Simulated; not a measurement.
**SnSe2: response to strain**

Consider SnSe$_{2}$ in the CdI2 type structure (space group P-3m1, No. 164; a = 3.840 Å, c = 6.006 Å; layered, stacked along the Cartesian z axis). Axes: x lies along a and z along c of the hexagonal cell.

Strains are applied to the cell and any free atomic positions relax; under biaxial strain the out-of-plane vector relaxes too.

Calculations: PBE-D3(BJ) (plane waves to 420 eV, PAW, spin-orbit coupling left out).

Candidates:
(a) uniaxial strain ε_xx = +0.75 %
(b) isotropic strain +2.85 %
(c) strain tensor (xx, yy, zz, yz, xz, xy) = (−1.91, −0.92, +0.57, +0.75, +0.66, +0.72) %
(d) isotropic strain −3.35 %
(e) biaxial strain −1.91 %, plane normal [001], relaxed out of plane

Base values:

```
Quantity   Result
--------  -------
Band gap  0.36 eV
```

Problem. Order them by band gap, highest first.

Solution. (e) biaxial strain −1.91 %, plane normal [001], relaxed out of plane (0.50 eV), (b) isotropic strain +2.85 % (0.46 eV), (c) strain tensor (xx, yy, zz, yz, xz, xy) = (−1.91, −0.92, +0.57, +0.75, +0.66, +0.72) % (0.34 eV), (a) uniaxial strain ε_xx = +0.75 % (0.32 eV), (d) isotropic strain −3.35 % (0.12 eV)

Stability against distortions was not tested. The zero or small gap of SnSe2 under isotropic strain −3.35 % can change with the level of theory.

The program is a first-principles code.
